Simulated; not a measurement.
Start of a relaxation of zinc blende CdS, (110) cell, strained to GaAs (CdS held in this type, which need not be the stable form; held in plane at the lattice of GaAs) (the substrate's cell is 0.1 % off cubic on its mesh, so the two in-plane strains differ):

```xyz
4
Lattice="4.0642 0.0000 0.0000 0.0000 5.7418 0.0000 0.0000 0.0000 4.2925" Properties=species:S:1:pos:R:3 pbc="T T T"
Cd     0.0000     0.0000     0.0000
S      2.0321     1.4354     0.0000
Cd     2.0321     2.8709     2.1462
S      0.0000     4.3063     2.1462
```

The numbers are results of PBE (plane waves to 420 eV, PAW), not measurements. Scalar-relativistic, without spin–orbit coupling. Its k-point mesh 8×6×7, Fermi–Dirac width 0.01 eV.

Held fixed: cell quantities a, b, angles; free forces relaxed under 0.01 eV/Å.

Problem. What does it relax into, and how much energy is released?

Solution. The energy falls by 0.027 eV, and the end has space group Imm2, which the start had and the run cannot lower.

```xyz
4
Lattice="4.0642 0.0000 0.0000 0.0000 5.7418 0.0000 0.0000 0.0000 4.3210" Properties=species:S:1:pos:R:3 pbc="T T T"
Cd     0.0000    -0.0407     0.0000
S      2.0321     1.4761     0.0000
Cd     2.0321     2.8302     2.1605
S      0.0000     4.3470     2.1605
```
